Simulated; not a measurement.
Point defect Sn_B+V_N in zinc-blende BN

Method: PBE, PAW (plane waves to 420 eV). The supercell holds 64 host sites (2×2×2 repeats of a cell of 8 atoms), with a 2×2×2 shifted k-point sampling for the final energies. Sites at the start: the B site; N 1.57 Å away. Charged cells carry a point-charge image correction with potential alignment at far atoms. Dielectric constants: PBE linear response of the host. Host gap at this level: 4.46 eV. These values are not converged in cell size to better than tenths of an eV. PBE underestimates the host's gap, which shifts levels and can delocalise carriers. Spin–orbit coupling is left out, which matters for these heavy elements. Each state is the lowest found from its start.

In at least one state atoms left their starting sites on relaxation (a large move, or an atom on the emptied site), so the name describes the start.

The name describes the start; the neighbours show where the atoms ended.

Charges with a result: +2, +1, 0, −1. Others weren't obtained, and one of them could lie lower, also by skipping a charge.

| charge | moment (μB) | largest move off a lattice site (Å) | neighbours of the last Sn atom of the defect at the end (Å) | image correction with alignment (eV) | above the lowest spin state (eV) |
|---|---|---|---|---|---|
| +2 | not spin-polarised | 0.58 | N 2.01, N 2.01, N 2.01, B 2.36, B 2.36, B 2.36 | 2.14 | 0.00 |
| +1 | 1.0 | 0.66 | N 2.04, N 2.04, N 2.05, B 2.25, B 2.28, B 2.28 | 0.77 | 0.00 |
| 0 | 2.0 | 0.73 | N 2.08, N 2.08, N 2.08, B 2.19, B 2.19, B 2.19 | 0.00 | 0.00 |
| 0 | not spin-polarised | 0.75 | N 2.08, N 2.08, N 2.11, B 2.15, B 2.20, B 2.21 | 0.00 | 0.16 |
| −1† | 1.0 | 0.83 | B 2.10, B 2.13, B 2.13, N 2.13, N 2.13, N 2.16 | -0.13 | 0.00 |

† Not settled in this cell, so no level is given: charge −1: a large or scattered potential alignment.

Transition levels above the valence-band maximum: ε(+2/+1) = 1.90 eV; ε(+1/0) = 2.54 eV. With a charge missing or unsettled, these needn't be thermodynamic levels.

All states together cost roughly 25 core-minutes.
